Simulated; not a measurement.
The parent structure is ZnS in the zinc blende structure (space group F-43m, No. 216; a = 5.443 Å). Axes: x, y, z lie along the cube axes.

The values are results of an electronic-structure code, PBE, PAW, cutoff 420 eV, no SOC, not measurements.

For the base:

| Quantity | Value |
|---|---|
| Band gap | 2.02 eV |
| Gap character | direct at Γ |
| Pressure | 0.01 GPa |

Modification: biaxial strain +2.00 %, plane normal [001], relaxed out of plane (Cartesian); in-plane vectors clamped, the third vector and the atoms free.

**Question.** How does this affect the band gap, gap character and pressure?

**Answer.** The band gap decreases by 0.165 eV to 1.85 eV; the gap character remains direct at Γ; the pressure (mean of the normal stresses, compression positive) shrinks by 1.113 GPa, from 0.01 GPa to -1.11 GPa.

Whether these cells are dynamically stable was not tested. Labels are those of the standard path for the cell's own space group.
